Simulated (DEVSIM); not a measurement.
System: Au/Ta2O5/n-In0.53Ga0.47As capacitor, at 300 K.

```tsv
layer (left to right)	material	thickness (nm)	Nd (cm⁻³)
1	Ta2O5	28.0	-
2	In0.53Ga0.47As	7100	6.4e15
```

Metal gate on the left, work function 5.1 eV. Fixed charge at the semiconductor interface 1.5e10 cm⁻² (in units of +e); no interface traps.

This is a model device: material constants are rounded textbook-type values typed into the input, and sizes, dopings and lifetimes were drawn at random. Values at 300 K.

```tsv
parameter	Ta2O5	In0.53Ga0.47As
gap (eV)	4.4	0.74
affinity (eV)	3.3	4.51
permittivity	24	13.9
Nc (cm⁻³)	-	2.1e17
Nv (cm⁻³)	-	7.7e18
```

DEVSIM, 1D Poisson equation in equilibrium, Boltzmann statistics, complete ionisation; no quantum confinement or tunnelling. Metal contacts follow the ideal Schottky-Mott rule: no Fermi-level pinning, no interface dipoles.

Tabulate band edges, carrier densities and field at 0.1 V on the gate.

Energies count from the Fermi level of the right contact; mesh points crowd at the junctions.

| x (μm) | Ec (eV) | Ev (eV) | n (cm⁻³) | p (cm⁻³) | field (V/cm) |
|---|---|---|---|---|---|
| 0.000 | 1.700 | -2.700 | < 1e2 | < 1e2 | -15000 |
| 0.001757 | 1.697 | -2.703 | < 1e2 | < 1e2 | -15000 |
| 0.005727 | 1.692 | -2.708 | < 1e2 | < 1e2 | -15000 |
| 0.01492 | 1.678 | -2.722 | < 1e2 | < 1e2 | -15000 |
| 0.02472 | 1.663 | -2.736 | < 1e2 | < 1e2 | -15000 |
| 0.02730 | 1.660 | -2.740 | < 1e2 | < 1e2 | -15000 |
| 0.02864 | 0.447 | -0.293 | 6.5e9 | 9.3e13 | -24000 |
| 0.03316 | 0.437 | -0.303 | 9.7e9 | 6.2e13 | -23000 |
| 0.04316 | 0.414 | -0.326 | 2.3e10 | 2.6e13 | -22000 |
| 0.06758 | 0.362 | -0.378 | 1.7e11 | 3.4e12 | -20000 |
| 0.1321 | 0.249 | -0.491 | 1.4e13 | 4.3e10 | -15000 |
| 0.3956 | 0.094 | -0.646 | 5.6e15 | 1.1e8 | -640 |
| 0.9476 | 0.090 | -0.650 | 6.4e15 | 9.4e7 | ≈ 0 |
| 2.405 | 0.090 | -0.650 | 6.4e15 | 9.4e7 | ≈ 0 |
| 5.607 | 0.090 | -0.650 | 6.4e15 | 9.4e7 | ≈ 0 |
| 6.540 | 0.090 | -0.650 | 6.4e15 | 9.4e7 | ≈ 0 |
| 6.893 | 0.090 | -0.650 | 6.4e15 | 9.4e7 | ≈ 0 |
| 7.038 | 0.090 | -0.650 | 6.4e15 | 9.4e7 | ≈ 0 |
| 7.103 | 0.090 | -0.650 | 6.4e15 | 9.4e7 | ≈ 0 |
| 7.119 | 0.090 | -0.650 | 6.4e15 | 9.4e7 | ≈ 0 |
| 7.125 | 0.090 | -0.650 | 6.4e15 | 9.4e7 | ≈ 0 |
| 7.128 | 0.090 | -0.650 | 6.4e15 | 9.4e7 | ≈ 0 |
